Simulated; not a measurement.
Starting structure for the (10-10) surface of 4H silicon carbide in its 1x1 cell (cut with top plane C + Si, bottom plane C + Si), relaxed from an ideal cut (the real face may reconstruct), outermost plane spacing 0.89 Å in the ideal cut, from a spin-polarised start.

```yaml
crystal:
  lattice:
    - [3.09409, 0.00000, 0.00000]
    - [0.00000, 10.12928, 0.00000]
    - [0.00000, 0.00000, 29.00000]
  atoms:
    - { symbol: C, position: [0.00000, 0.93794, 0.28440] }
    - { symbol: Si, position: [0.00000, 0.74991, 0.28440] }
    - { symbol: C, position: [0.50000, 0.18730, 0.31520] }
    - { symbol: C, position: [0.50000, 0.68730, 0.31520] }
    - { symbol: Si, position: [0.50000, 0.49985, 0.31520] }
    - { symbol: Si, position: [0.50000, 0.99985, 0.31520] }
    - { symbol: C, position: [0.00000, 0.43794, 0.34600] }
    - { symbol: Si, position: [0.00000, 0.24991, 0.34600] }
    - { symbol: C, position: [0.50000, 0.93794, 0.37680] }
    - { symbol: Si, position: [0.50000, 0.74991, 0.37680] }
    - { symbol: C, position: [0.00000, 0.18730, 0.40760] }
    - { symbol: C, position: [0.00000, 0.68730, 0.40760] }
    - { symbol: Si, position: [0.00000, 0.49985, 0.40760] }
    - { symbol: Si, position: [0.00000, 0.99985, 0.40760] }
    - { symbol: C, position: [0.50000, 0.43794, 0.43840] }
    - { symbol: Si, position: [0.50000, 0.24991, 0.43840] }
    - { symbol: C, position: [0.00000, 0.93794, 0.46920] }
    - { symbol: Si, position: [0.00000, 0.74991, 0.46920] }
    - { symbol: C, position: [0.50000, 0.18730, 0.50000] }
    - { symbol: C, position: [0.50000, 0.68730, 0.50000] }
    - { symbol: Si, position: [0.50000, 0.49985, 0.50000] }
    - { symbol: Si, position: [0.50000, 0.99985, 0.50000] }
    - { symbol: C, position: [0.00000, 0.43794, 0.53080] }
    - { symbol: Si, position: [0.00000, 0.24991, 0.53080] }
    - { symbol: C, position: [0.50000, 0.93794, 0.56160] }
    - { symbol: Si, position: [0.50000, 0.74991, 0.56160] }
    - { symbol: C, position: [0.00000, 0.18730, 0.59240] }
    - { symbol: C, position: [0.00000, 0.68730, 0.59240] }
    - { symbol: Si, position: [0.00000, 0.49985, 0.59240] }
    - { symbol: Si, position: [0.00000, 0.99985, 0.59240] }
    - { symbol: C, position: [0.50000, 0.43794, 0.62320] }
    - { symbol: Si, position: [0.50000, 0.24991, 0.62320] }
    - { symbol: C, position: [0.00000, 0.93794, 0.65400] }
    - { symbol: Si, position: [0.00000, 0.74991, 0.65400] }
    - { symbol: C, position: [0.50000, 0.18730, 0.68480] }
    - { symbol: C, position: [0.50000, 0.68730, 0.68480] }
    - { symbol: Si, position: [0.50000, 0.49985, 0.68480] }
    - { symbol: Si, position: [0.50000, 0.99985, 0.68480] }
    - { symbol: C, position: [0.00000, 0.43794, 0.71560] }
    - { symbol: Si, position: [0.00000, 0.24991, 0.71560] }
```

All values below come from PBE (plane waves to 420 eV, PAW).

Model: 40-atom slab, C20Si20, 12.5 Å thick at the start, 8x3x1 mesh, Fermi-Dirac 0.025 eV, dipole correction, all atoms relaxed; symmetry of the start imposed; spin-polarised from one start with parallel moments (other orders not tried), no spin-orbit, no U.

### Question
Which atoms move most when this structure relaxes, how far, and what energy is gained?

### Answer
the energy falls by 2.20 eV. The run ends with a moment of 0.0 μB a cell. Moves over a fifth of the largest (Å, atoms counted from 1):

```
atom    Δx     Δy     Δz
----  ----  -----  -----
Si2   0.00   0.11   0.19
Si40  0.00   0.11  -0.19
C4    0.00  -0.13  -0.14
C35   0.00  -0.13   0.14
Si5   0.00  -0.08   0.14
Si38  0.00  -0.08  -0.14
Si6   0.00   0.08  -0.12
Si37  0.00   0.08   0.12
C1    0.00  -0.07   0.12
C39   0.00  -0.07  -0.12
C3    0.00   0.03   0.06
C36   0.00   0.03  -0.06
Si8   0.00  -0.05  -0.04
Si34  0.00  -0.05   0.04
C7    0.00  -0.04   0.04
Si10  0.00   0.04  -0.02
Si32  0.00   0.04   0.02
C33   0.00  -0.04  -0.04
Si13  0.00   0.01   0.04
Si30  0.00   0.01  -0.04
```

Path of the relaxation:

| step | E − E_final (eV) |
|---|---|
| 1 | 2.198 |
| 2 | 0.660 |
| 3 | 0.195 |
| 5 | 0.013 |
| 6 | 0.004 |
| 7 | 0.002 |
| 8 | 0.000 |
| 9 | 0.000 |
